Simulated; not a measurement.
Here is the system:

```
CsSnI3
1.0
    9.00201     0.00000     0.00000
    4.50101     7.79597     0.00000
    4.50101    -2.59866     3.57544
Cs Sn I
1 1 3
Direct
  0.00000   0.00000   0.00000
  0.00000   0.50000   0.50000
  0.50000   0.00000   0.00000
  0.00000   0.50000   0.00000
  0.50000   0.50000   0.00000
```

No spin polarisation.

The values are results of PBE (plane waves to 420 eV, PAW, no spin-orbit coupling), not measurements. Γ-centred 6×6×6 mesh, Fermi–Dirac width 0.05 eV.

Predict the band gap and gap character.

The band gap is 0.49 eV. The gap character is direct at T.

With I present, leaving out spin-orbit coupling can change the band edges. The cells carry an imposed strain or load. Stability against distortions was not tested. The cell was made from CsSnI$_{3}$ in the cubic perovskite structure (space group Pm-3m, No. 221) by this change: biaxial strain +1.50 %, plane normal [111], relaxed out of plane. Many cubic perovskites are stable only at high temperature; tilts and polar distortions were not tested.

The program is an electronic-structure code.
